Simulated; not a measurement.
An input (LDA, PAW, 420 eV (spin-orbit coupling left out)):

Input:
```yaml
crystal:
  lattice:
    - [0, 3.0314810989, 3.0617959099]
    - [3.0314810989, 0, 3.0617959099]
    - [3.0314810989, 3.0314810989, 0]
  atoms:
    - { symbol: Hg, position: [0, 0, 0] }
    - { symbol: Se, position: [0.25, 0.25, 0.25] }
basis: { ecutwfc: 420, ecutrho_ratio: 4, xc_grid: 2, fft_grid_basis: typed }
kpoints: { mp_grid: { grid: [9, 9, 9] } }
hamiltonian:
  xc: lda
  dispersion: none
  pseudopotentials: { kind: paw }
scf: { occupations: { method: fermi_dirac, width: 0.05 }, convergence: { dr2_threshold: 0.0000000002 } }
relax: { f_tol: 0.005, max_steps: 50 }
output: { forces: true, stress: true }
checkpoint: { write: state.ck, write_every: 1000 }
```

Q: Which symmetry and how many k-points will the program report, and about how many plane waves at Γ?

A: Space group I-4m2 (ITA 119) with 8 operations, k-points 75 of 729, and 1075 plane waves at Γ.

Q: And the final pressure?

A: -0.56 GPa (compression positive).

A case with no gap was solved on a k-mesh chosen for an insulator, which is coarse for it. The cells carry an imposed strain or load. Stability against distortions was not tested. The final runs are not spin-polarised. The cell was made from HgSe in the zinc blende structure (space group F-43m, No. 216) by this change: uniaxial strain ε_zz = +1.00 %.
